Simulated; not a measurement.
Functionals compared on the (111)A surface of zinc-blende InP (in the relaxation like top atoms buckled by 1.6 Å), In-terminated, started as the ideal 1x1 termination in a 2x2 cell and no longer 1x1 once buckled (bottom of the slab: 3 H on 4 bottom sites), in the program (plane waves, PAW). The structure was relaxed with PBE; the other rows are single points on it. Cutoff 420 eV (500 eV for r2SCAN).

Model: 35-atom slab, 12.6 Å thick at the start with caps and adatoms (thin: gaps and levels are the slab's own), 3x3x1 mesh, Fermi-Dirac 0.025 eV, dipole correction, 8 atoms held, the rest relaxed; start symmetry kept, larger cells not searched; spin-polarised, no spin-orbit, no U. The slab shows no gap on its mesh. The sampled levels next to the Fermi level lie 3.14 and 2.87 eV below the top vacuum level, so the work function hangs on mesh and smearing, and a difference of 0.02 eV between functionals isn't resolved. The starting moment vanished. In PBE it lies 0.02 eV a 1x1 cell over the lowest computed structure of the same composition (2x2 cell from a buckled start). These notes are the PBE run's. r2SCAN: The program's check for a lower electronic state was not made.

```json
[
 {"functional": "PBE", "work function of the top face (eV)": "2.90", "rough cost of the single point": "–"},
 {"functional": "r2SCAN", "work function of the top face (eV)": "2.88", "rough cost of the single point": "about 9 core-minutes (a rough figure)"}
]
```

The program is a code for electronic structure.
